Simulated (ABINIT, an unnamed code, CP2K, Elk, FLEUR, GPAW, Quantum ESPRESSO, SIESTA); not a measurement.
One structure in several programs: TlBr (Pm-3m, 2 atoms in the cell)

Self-consistent single point.

```
TlBr
1.0
    3.99000     0.00000     0.00000
    0.00000     3.99000     0.00000
    0.00000     0.00000     3.99000
Tl Br
1 1
Direct
  0.00000   0.00000   0.00000
  0.50000   0.50000   0.50000
```

Shared settings, as the unnamed code writes them: kpoints.mp_grid.grid = 8 8 8; scf.occupations.method = fermi_dirac; scf.occupations.width = 0.02 eV. Potentials and cutoffs stand in the table.

```tsv
code	model	pressure (GPa)	gap on the mesh (eV)	cutoff
ABINIT	PBEsol, norm-conserving pseudopotentials (PseudoDojo nc-sr-04 PBEsol standard)	-1.36	1.758	31 Ha
SIESTA	GGA PBEsol, numerical atomic orbitals DZP, PseudoDojo PBEsol standard norm-conserving potentials (rewritten from UPF to PSML)	-1.99	1.832	grid 350 Ry
unnamed code	PBEsol, default PAW files made with PBE	-1.36	1.750	default
Quantum ESPRESSO	PBEsol, PSlibrary PAW (PBE) pseudopotentials	-1.90	1.756	55 Ry
GPAW	PBEsol, GPAW PAW datasets PBEsol (made by gpaw-setup)	-1.39	1.705	600 eV
CP2K	PBEsol, GPW, DZVP-MOLOPT-PBE-GTH basis, GTH-PBE potentials (POTENTIAL_UZH)	-0.95	1.652	grid 500 Ry
FLEUR	PBEsol, all-electron FLAPW (FLEUR), scalar-relativistic valence	–	1.805	Kmax 3.8 1/bohr
Elk	PBEsol, all-electron FP-LAPW, Elk's shipped species files, APW+lo basis with extra local orbitals	–	1.742	rgkmax 7.5
```

A dash marks a value that a program does not give, or that is left out as unsure.

Gaps are read on the mesh.

On the unnamed code's run: spin-orbit coupling is off.

The spread over the programs that give each value: pressure within 1.04 GPa; gap on the mesh within 0.180 eV.

SIESTA and CP2K use small atom-centred bases, whose incompleteness enters pressures, forces and empty levels differently from a plane-wave cutoff. FLEUR and Elk treat all electrons, but the usual bases taken here (sphere radii, linearisation, local orbitals, empty states) were not tested for convergence, so the values are no reference for the others. The unnamed code's pressure is given at a fixed set of plane waves, as the other plane-wave codes print theirs.

The starting cell has typed, rounded lattice constants, without a prior relaxation at this level.

Keys are those of the unnamed code.
